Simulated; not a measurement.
Model: Si(111) 1x1 surface, 6 top atoms, 3 bilayers, bottom bilayer H-capped and fixed, every top atom capped by Br; cell 11.5 x 6.6 Å; about 7 Å thick over the host's atoms, 18 atoms held. All values below come from PBE-D3(BJ) (plane waves to 420 eV, PAW). k mesh 1 x 2 x 1. Some slab states were started with spin and the others were run without it. No spin-orbit coupling. Slab thickness, cell and mesh are as stated and are not converged limits. All energies are electronic energies at 0 K, without vibrations. Each state was relaxed from one prepared geometry.

One H a cell is brought to Si(111):Br. Relaxed result near the molecule:

```
atom    x (Å)  y (Å)   z (Å)
------  -----  -----  ------
Br(46)  7.696  0.030  11.752
Br(47)  9.530  3.250  12.865
H(a0)   8.813  2.038  12.505
```

Q: What is the energy change on arrival against the free H and the slab before, and how much of it is dispersion?

A: -0.83 eV (negative: bound); the D3 term gives -0.04 eV of it, the free H being spin-polarised. The H has pulled Br(47) off its Si atom: the relaxed state is an HBr molecule (Br(47)-H(a0) 1.45 Å) lying over the surface, so the energy is that of abstraction and not of H bound to an intact surface.
